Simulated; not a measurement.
**(MgS)6/(ZnS)6 zinc blende (111) superlattice on MgS (MgS held in this type, which need not be the stable form)**

A (111) superlattice of 6 double layers of MgS and 6 of ZnS (both in the zinc blende type), in-plane lattice that of MgS; the cell holds Mg6S12Zn6 (MgS held in this type, which need not be the stable form). Offsets are the edge of ZnS less that of MgS.

Values marked by level come from PBE (plane waves to 420 eV, PAW); r2SCAN (plane waves to 500 eV, PAW); HSE06 (plane waves to 420 eV, PAW). Geometries and values that name no level are of the first. Scalar-relativistic, without spin–orbit coupling; PBE gaps are too small against experiment. Its k-point mesh 9×9×1, Fermi–Dirac width 0.01 eV. HSE06 ran on meshes of its own (6×6×2); its edges and gaps are taken over the mesh and over extra points off it, mostly where PBE has its edges.

```
Property                                                                               Result
----------------------------------------------------------------------  ---------------------
period                                                                                38.10 Å
in-plane lattice vector                                                               4.029 Å
strain of bulk ZnS held on this lattice, in plane and along the normal  +4.68 %, then -2.56 %
PBE gap of the superlattice over the mesh and listed points off it                    1.91 eV
slope of the mean potential energy in MgS                                      +0.6 MV/cm × e
slope of the mean potential energy in ZnS                                      -0.9 MV/cm × e
r2SCAN gap of the superlattice over the mesh and listed points off it                 2.41 eV
valence offset, ZnS less MgS (PBE)                                                   +0.87 eV
valence offset, ZnS less MgS (HSE06 edges on the PBE line-up)                        +0.91 eV
```

```
CELL_PARAMETERS angstrom
      4.02918     0.00000     0.00000
     -2.01459     3.48937     0.00000
      0.00000     0.00000    38.10184
ATOMIC_POSITIONS crystal
  Mg 0.00000 0.00000 0.00084
  S  0.00000 0.00000 0.06566
  Mg 0.33333 0.66667 0.08727
  S  0.33333 0.66667 0.15199
  Mg 0.66667 0.33333 0.17357
  S  0.66667 0.33333 0.23828
  Mg 0.00000 0.00000 0.25987
  S  0.00000 0.00000 0.32459
  Mg 0.33333 0.66667 0.34619
  S  0.33333 0.66667 0.41091
  Mg 0.66667 0.33333 0.43246
  S  0.66667 0.33333 0.49728
  Zn 0.00000 0.00000 0.51593
  S  0.00000 0.00000 0.57787
  Zn 0.33333 0.66667 0.59619
  S  0.33333 0.66667 0.65823
  Zn 0.66667 0.33333 0.67660
  S  0.66667 0.33333 0.73862
  Zn 0.00000 0.00000 0.75700
  S  0.00000 0.00000 0.81902
  Zn 0.33333 0.66667 0.83739
  S  0.33333 0.66667 0.89941
  Zn 0.66667 0.33333 0.91793
  S  0.66667 0.33333 0.97987
```
